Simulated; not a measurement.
Structure of amorphous germanium oxide (Ge20O40) (periodic cell): The frame is taken from the quench, at a set temperature of 300 K (mean kinetic temperature of the stretch 317 K), run with the CHGNet potential and a short-range wall. O atoms were pushed apart under 1.9 Å during the dynamics, to hinder bonds among them. The volume is set by the preparation, not predicted. It is a model cell: composition and starting density were chosen by hand, and all elements were melted together. The stretch lasted under a few ps.

```xyz
60
Lattice="9.9636 0.0000 0.0000 0.0000 9.9636 0.0000 0.0000 0.0000 9.9636" Properties=species:S:1:pos:R:3 pbc="T T T"
Ge     9.3920     8.8579     9.0572
Ge     7.8132     7.3710     3.0490
Ge     9.7407     5.0925     2.2890
Ge     4.4549     6.7648     6.6819
Ge     2.8598     1.6870     4.2273
Ge     9.8120     1.7893     7.6815
Ge     0.5722     8.0336     2.0369
Ge     4.9417     0.0245     6.0493
Ge     5.9917     2.4733     0.9635
Ge     6.4208     2.2671     4.1811
Ge     7.1489     7.5040     6.0972
Ge     4.3285     4.0441     5.7048
Ge     6.6939     9.2584     0.6625
Ge     9.6370     2.6842     4.4603
Ge     2.6269     4.8738     8.0669
Ge     9.6365     6.1825     7.6493
Ge     4.4083     0.5448     9.0789
Ge     1.3372     3.1003     0.1108
Ge     2.4131     0.4303     1.4295
Ge     8.2710     4.0181     9.6151
O      6.1710     6.4973     7.1939
O      9.9227     9.1576     0.7842
O      8.4595     2.5985     8.6521
O      5.0182     9.1270     0.0171
O      6.6285     3.9950     0.3079
O      9.4398     2.4653     6.1422
O      5.6509     0.7737     4.4139
O      9.5428     3.9815     0.8875
O      6.7069     8.2958     2.0876
O      8.3326     5.5121     8.6464
O      1.2047     2.4005     8.5245
O      6.9988     6.8252     4.5083
O      5.0293     0.9016     7.5350
O      3.5064     6.3829     8.1975
O      0.9842     1.5916     4.1571
O      1.3524     2.0284     1.3632
O      7.6836     8.4757     9.3689
O      0.1249     4.2954     3.8001
O      9.3745     8.2004     3.4320
O      7.1523     1.1040     0.9099
O      6.0185     3.4276     5.5170
O      3.5592     3.7220     7.2390
O      2.0976     8.9238     2.2551
O      0.9419     6.2754     1.7383
O      4.0506     8.3569     6.3116
O      0.4152     7.4761     8.6678
O      3.3179     0.7980     5.6395
O      5.8060     3.0082     2.6611
O      4.2203     5.8037     5.2502
O      9.5996     0.0380     7.7230
O      3.2486     3.4446     4.3920
O      8.1796     5.8579     2.1603
O      8.8798     6.9746     6.2430
O      4.5963     2.0558     0.0077
O      1.0646     5.0949     7.2197
O      8.1297     2.1376     3.7437
O      2.4006     4.4193     9.7762
O      2.6849     0.2381     9.6027
O      3.5033     1.1234     2.6657
O      6.5862     9.1568     6.2834
```

All values below come from PBE, scalar-relativistic without spin-orbit coupling (plane waves to 420 eV, PAW). Sampling: the zone centre alone; Fermi-Dirac width 0.02 eV; no spin polarisation.

What static pressure (without the ions' kinetic part) does the frame have on this sampling and cutoff?

2.07 GPa

Give the DFT forces beside those of the CHGNet potential, and the mean absolute difference of the components.


| atom | Fx | Fy | Fz | Fx CHGNet | Fy CHGNet | Fz CHGNet |
|---|---|---|---|---|---|---|
| Ge1 | -0.16 | -0.06 | 0.82 | -0.26 | 0.01 | 0.69 |
| Ge2 | -0.05 | -0.52 | 0.93 | 0.08 | -0.42 | 0.87 |
| Ge3 | -0.47 | 0.38 | 1.00 | -0.29 | 0.08 | 0.78 |
| Ge4 | 0.70 | 0.29 | 2.06 | 0.60 | -0.01 | 1.57 |
| Ge5 | -1.31 | 0.69 | -0.07 | -1.18 | 0.54 | -0.12 |
| Ge6 | -2.81 | 0.16 | 0.15 | -2.40 | 0.04 | -0.06 |
| Ge7 | 0.27 | 0.32 | 0.27 | 0.22 | 0.45 | 0.13 |
| Ge8 | -0.07 | -2.05 | -2.51 | -0.02 | -1.41 | -1.81 |
| Ge9 | 0.56 | 0.07 | 1.66 | 0.43 | 0.24 | 1.25 |
| Ge10 | -0.18 | 1.49 | -0.73 | 0.00 | 1.27 | -0.63 |
| Ge11 | 0.22 | 0.23 | 1.26 | 0.37 | 0.03 | 0.85 |
| Ge12 | 0.43 | 0.00 | -2.81 | 0.41 | -0.02 | -2.08 |
| Ge13 | -0.08 | 1.55 | -1.06 | -0.03 | 1.24 | -1.00 |
| Ge14 | 0.56 | -0.62 | -1.34 | 0.30 | -0.30 | -0.94 |
| Ge15 | -1.05 | 1.93 | 0.85 | -1.06 | 1.53 | 0.69 |
| Ge16 | 0.73 | 0.46 | -0.31 | 0.42 | 0.40 | -0.33 |
| Ge17 | -1.38 | -0.24 | 0.95 | -1.34 | -0.23 | 0.90 |
| Ge18 | -0.29 | 1.02 | 0.04 | -0.29 | 1.11 | -0.03 |
| Ge19 | 0.28 | 2.22 | -1.00 | 0.09 | 1.92 | -0.88 |
| Ge20 | -2.51 | 0.92 | -1.64 | -1.93 | 0.80 | -1.18 |
| O21 | -0.44 | 0.09 | -0.41 | -0.45 | 0.16 | -0.25 |
| O22 | -0.07 | 0.35 | -0.24 | -0.03 | 0.13 | -0.15 |
| O23 | 0.75 | -1.17 | -0.53 | 0.68 | -0.94 | -0.49 |
| O24 | 1.34 | -0.18 | 0.55 | 1.43 | -0.14 | 0.42 |
| O25 | 0.93 | -0.01 | -0.42 | 0.69 | -0.06 | -0.36 |
| O26 | -0.33 | 0.48 | 1.50 | -0.34 | 0.45 | 1.31 |
| O27 | -0.73 | -1.44 | 1.16 | -0.53 | -1.37 | 1.00 |
| O28 | 2.13 | -1.03 | -0.29 | 1.47 | -0.88 | -0.27 |
| O29 | -0.39 | 0.01 | 0.56 | -0.30 | 0.05 | 0.52 |
| O30 | 0.47 | -0.71 | 0.41 | 0.50 | -0.61 | 0.30 |
| O31 | 1.07 | -0.11 | -1.14 | 0.95 | -0.16 | -0.95 |
| O32 | -0.30 | 0.06 | -1.89 | -0.34 | 0.11 | -1.44 |
| O33 | 0.37 | 1.02 | 1.06 | 0.49 | 0.83 | 0.79 |
| O34 | 0.27 | -0.05 | -0.84 | 0.22 | -0.07 | -0.72 |
| O35 | 1.89 | -0.60 | -0.47 | 1.78 | -0.56 | -0.49 |
| O36 | 0.25 | -2.21 | 1.86 | 0.22 | -2.18 | 1.64 |
| O37 | 0.20 | 0.35 | -0.34 | -0.02 | 0.39 | -0.17 |
| O38 | 0.00 | 0.15 | 0.05 | -0.05 | 0.14 | 0.17 |
| O39 | 0.35 | -0.45 | -1.08 | 0.15 | -0.52 | -1.05 |
| O40 | -0.35 | -1.74 | -0.21 | -0.41 | -1.56 | -0.17 |
| O41 | -0.47 | -0.02 | 0.02 | -0.46 | 0.00 | -0.04 |
| O42 | 0.92 | -1.50 | -0.22 | 0.79 | -1.20 | -0.26 |
| O43 | -0.75 | -1.69 | 0.89 | -0.54 | -1.50 | 0.69 |
| O44 | 0.44 | 1.11 | 0.19 | 0.31 | 1.21 | 0.16 |
| O45 | -0.45 | 2.43 | -0.57 | -0.31 | 2.00 | -0.55 |
| O46 | -0.09 | -0.78 | -0.53 | 0.02 | -0.70 | -0.40 |
| O47 | -0.38 | -0.10 | 0.08 | -0.43 | -0.14 | -0.13 |
| O48 | -0.21 | -0.25 | -0.36 | -0.20 | -0.18 | -0.22 |
| O49 | -0.33 | -1.65 | 0.23 | -0.36 | -1.35 | 0.17 |
| O50 | 0.17 | 0.55 | 0.16 | 0.20 | 0.40 | 0.17 |
| O51 | 0.18 | -0.78 | 0.33 | 0.23 | -0.50 | 0.33 |
| O52 | -0.51 | 0.40 | 0.06 | -0.40 | 0.39 | 0.14 |
| O53 | 0.34 | 0.04 | 0.96 | 0.30 | 0.02 | 0.86 |
| O54 | -0.31 | 0.65 | 0.27 | -0.13 | 0.46 | 0.13 |
| O55 | -1.06 | 0.33 | 0.19 | -0.68 | 0.23 | 0.27 |
| O56 | 0.52 | 0.21 | 0.13 | 0.45 | 0.02 | 0.08 |
| O57 | 0.02 | 0.32 | 0.51 | 0.17 | 0.39 | 0.33 |
| O58 | 0.05 | 0.09 | 0.53 | -0.05 | 0.08 | 0.51 |
| O59 | -0.08 | -0.23 | -0.61 | -0.10 | -0.12 | -0.39 |
| O60 | 1.22 | -0.18 | -0.09 | 0.96 | 0.01 | -0.18 |
(forces in eV/Å)
Mean absolute difference 0.143 eV/Å against an r.m.s. DFT component of 0.91 eV/Å.
